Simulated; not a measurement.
# HfS2: response to strain

Consider HfS2 in the CdI2 type structure (space group P-3m1, No. 164; a = 3.606 Å, c = 5.768 Å; layered, stacked along the Cartesian z axis). Axes: x lies along a and z along c of the hexagonal cell.

Strains are applied to the cell and any free atomic positions relax; under biaxial strain the out-of-plane vector relaxes too.

All numbers come from PBE-D3(BJ), without spin-orbit coupling.

```json
[
 {"biaxial strain, plane normal [001], relaxed out of plane (%)": "0", "band gap (eV)": "0.85"},
 {"biaxial strain, plane normal [001], relaxed out of plane (%)": "1", "band gap (eV)": "0.91"},
 {"biaxial strain, plane normal [001], relaxed out of plane (%)": "1.5", "band gap (eV)": "0.93"},
 {"biaxial strain, plane normal [001], relaxed out of plane (%)": "2", "band gap (eV)": "?"},
 {"biaxial strain, plane normal [001], relaxed out of plane (%)": "2.5", "band gap (eV)": "0.98"},
 {"biaxial strain, plane normal [001], relaxed out of plane (%)": "3", "band gap (eV)": "1.01"}
]
```

Q: Fit E_g = E₀ + Dε (ε in %) to the rows shown and predict the withheld row.

A: Least squares on the printed values gives E₀ = 0.85 eV, D = 52.1 meV per % of strain (largest residual 0.01 eV); this predicts 0.96 eV, and the run gives 0.96 eV, in agreement.

Spin-orbit coupling, missing from the scalar runs, can matter with Hf. No phonon test of stability was made.
